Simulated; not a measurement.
**What tensor shear ε_xy = +0.86 % does to MgSe**

Consider MgSe in the rock salt structure (space group Fm-3m, No. 225; a = 5.450 Å). Axes: x, y, z lie along the cube axes.

Perturbation: tensor shear ε_xy = +0.86 % (engineering shear γ = 0.0172); the atoms relax in the strained cell.

Method: plane-wave PAW DFT at the PBEsol level (unnamed code 420 eV), no spin-orbit coupling. Settings: 10×10×10 k-points, 0.05 eV Fermi–Dirac smearing.

The volume per atom stays 20.23 Å³ and the space group changes from Fm-3m (No. 225) to Immm (No. 71). The energy increases by 0.8 meV/atom and the pressure (mean of the normal stresses, compression positive) is nearly the same (0.00 GPa against 0.01 GPa). The band gap drops by 0.092 eV to 1.68 eV and the gap character is indirect, Γ → X. The valence-band top at Γ (three highest levels, from the VBM) changes from 0.00, 0.00, 0.00 eV to 0.00, -0.09, -0.17 eV and the stress (xx, yy, zz, yz, xz, xy; compression positive) comes out as (0.02, 0.02, -0.01, 0.00, 0.00, -0.74) GPa.

Final structure:

```
MgSe
1.0
    0.02343     2.72478     2.72478
    2.72478     0.02343     2.72478
    2.74822     2.74822     0.00000
Mg Se
1 1
Direct
  0.00000   0.00000   0.00000
  0.50000   0.50000   0.50000
```

No phonon test of stability was made. Labels are those of the standard path for the cell's own space group.
